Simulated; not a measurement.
Band offset of NaI/KCl (110) on NaI by the potential line-up, from a (110) superlattice of 7 layers of NaI and 7 of KCl (both in the rock salt type), in-plane lattice that of NaI; the cell holds Na7I7K7Cl7. Offsets are the edge of KCl less that of NaI.

Levels used, each named beside its values: PBE (plane waves to 420 eV, PAW); HSE06 (plane waves to 420 eV, PAW). Geometries and values that name no level are of the first. No spin–orbit coupling; PBE gaps are too small against experiment; with elements this heavy it can move edges by tenths of an eV. Its k-point mesh 5×4×1, Fermi–Dirac width 0.01 eV. HSE06 ran on meshes of its own (4×3×4, 4×3×5); its edges and gaps are taken over the mesh and over extra points off it, mostly where PBE has its edges.

```csv
quantity (eV),NaI,KCl
valence edge over the bulk's mean potential (HSE06),-2.042,-2.763
conduction edge over the same (HSE06),2.557,3.435
```

In the superlattice the mean electrostatic potential energy in KCl lies -1.057 eV against that in NaI (PBE).

### Question
Work out the offsets and the type of alignment.

### Answer
Valence: -2.763 − (-2.042) + (-1.057) = -1.78 eV. Conduction: 3.435 − (2.557) + (-1.057) = -0.18 eV. The junction is type II (staggered).
